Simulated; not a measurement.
Take Ca(OH)$_{2}$ (space group P-3m1, No. 164; a = 3.561 Å, c = 4.768 Å; layered) as the base.

Perturbation: a negative pressure, −2 GPa.

Levels (PAW): PBEsol (420 eV, without spin-orbit coupling); PBEsol+SOC (420 eV, spin-orbit coupling included).

The geometry is relaxed with PBEsol.

| Item | Result |
|---|---|
| PBEsol lowest conduction level above the VBM at special points | Γ 3.86 eV; A 5.24 eV; M 6.12 eV; K 6.77 eV |
| PBEsol pressure | -2.00 GPa |
| PBEsol valence-band top at Γ | 0.00, 0.00, -1.09 eV |
| PBEsol electron mass | 0.55 mₑ along c, 0.48 mₑ across (at Γ) |

**Question.** How does going to PBEsol+SOC change the lowest conduction level above the VBM at special points, pressure, valence-band top at Γ and electron mass?

**Answer.** The lowest conduction level above the VBM at special points becomes Γ 3.84 eV; A 5.23 eV; M 6.10 eV; K 6.76 eV (PBEsol: Γ 3.86 eV; A 5.24 eV; M 6.12 eV; K 6.77 eV); the pressure is nearly the same (-2.00 GPa against -1.99 GPa); the valence-band top at Γ (three highest Kramers pairs, from the VBM) goes from 0.00, 0.00, -1.09 eV to 0.00, -0.03, -1.09 eV; the electron mass stays 0.55 mₑ along c, 0.48 mₑ across (at Γ).

Single points use the geometry relaxed with PBEsol. Differences between runs with and without spin-orbit coupling are approximate. The levels and masses belong to the bands next to the band gap. Load acts through the strain it causes; cell and atoms are relaxed under it. Masses are band curvatures over ±0.01 Å⁻¹ around the edge. Stability against distortions was not tested. No dispersion term is included in the PBEsol runs.
